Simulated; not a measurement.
Starting structure for OH on the 1x1 (0001) surface of hcp Co, ferromagnetic, one in a 1x1 cell, started at the site 'hollow Co-Co-Co'.

```xyz
6
Lattice="2.4929 0.0000 0.0000 -1.2465 2.1589 0.0000 0.0000 0.0000 25.5000" Properties=species:S:1:pos:R:3 pbc="T T T"
Co     1.2465     0.7196     9.7630
Co     0.0000     1.4393    11.7164
Co     1.2465     0.7196    13.7836
Co     0.0000     1.4393    15.7370
O     -1.2465     2.1589    17.0571
H     -0.6965     2.1589    17.8570
```

Method: PBE (plane waves to 420 eV, PAW).

Set-up: 6 atoms, 6.0 Å thick at the start under the adsorbate (thin: gaps and levels are the slab's own); mesh 14x14x1; 0.1 eV smearing; dipole correction on; 2 atoms held, the rest relaxed; no symmetry held; spin-polarised, no spin-orbit, no U, no dispersion correction. Held atoms (counted from 1): 1, 2.

Q: Which atoms move most when this structure relaxes, how far, and what energy is gained?

A: the energy falls by 0.35 eV. The run ends with a moment of 7.0 μB a cell. At the end it is bonded to 2 Co. In PBE it is, or lies within 0.03 eV of, the lowest of the starts that converged. Moves over a fifth of the largest (Å, atoms counted from 1):

```csv
atom,Δx,Δy,Δz
H6,0.78,0.77,-0.13
O5,0.56,0.32,0.25
```

Path of the relaxation:

```
step  E − E_final (eV)  largest force component (eV/Å)
----  ----------------  ------------------------------
1                0.349                           1.270
2                0.278                           0.995
4                0.086                           0.407
5                0.066                           0.256
7                0.036                           0.244
8                0.011                           0.231
10               0.001                           0.052
11               0.000                           0.026
```
